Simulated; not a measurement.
Start from SiC in the zinc blende structure (space group F-43m, No. 216).

```yaml
crystal:
  lattice:
    - [0.00000, 2.18988, 2.18988]
    - [2.18988, 0.00000, 2.18988]
    - [2.18988, 2.18988, 0.00000]
  atoms:
    - { symbol: Si, position: [0.00000, 0.00000, 0.00000] }
    - { symbol: C, position: [0.25000, 0.25000, 0.25000] }
```

Cartesian axes are those of the cell as printed.

The values are results of PBE, without spin-orbit coupling, not measurements.

For the base:

| Quantity | Result |
|---|---|
| Valley order | X along ⟨100⟩ 1.37 eV |
| Shortest interatomic distance | 1.896 Å |

One thing is altered: a pure shear with ε_xy = ε_yx = 0.0029; the atoms relax in the strained cell.

Question: Predict the new stress.

Answer: The stress (xx, yy, zz, yz, xz, xy; compression positive) comes out as (0.00, 0.00, 0.00, 0.00, 0.00, -1.39) GPa.

Question: What does the calculation give for the energy relative to the base after the change?

Answer: The energy stays essentially unchanged.

Question: Predict the new valley order.

Answer: The valley order (the lowest conduction-band minima on the path, energy above the VBM, named in the base's zone) changes from X along ⟨100⟩ 1.37 eV to X along [001] 1.34 eV; X along [010] 1.35 eV.

Question: Estimate the effect on the shortest interatomic distance.

Answer: The shortest interatomic distance falls by 0.002 Å to 1.894 Å.

The levels and masses belong to the bands next to the band gap. Whether these cells are dynamically stable was not tested.
